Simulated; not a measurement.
The (10-10) surface of hexagonal WC in its 1x1 cell (cut with top plane C, bottom plane W), outermost plane spacing 0.84 Å in the ideal cut

Calculation: PBE (plane waves to 420 eV, PAW).

Slab: 10 atoms, C5W5, 11.0 Å thick at the start; k 13x13x1, smearing 0.1 eV, dipole-corrected; all atoms relaxed; held to the start's symmetry, so lower structures may exist; no spin, no spin-orbit, no U.

| Quantity | Result |
|---|---|
| surface energy (mean of two unlike faces) | 3.64 J/m² |
| surface energy before relaxation (mean of two unlike faces) | 3.97 J/m² |
| work function of the top face | 5.34 eV |
| energy released by relaxation | 0.34 eV |
| cost | about 3 core-minutes (a rough figure) |
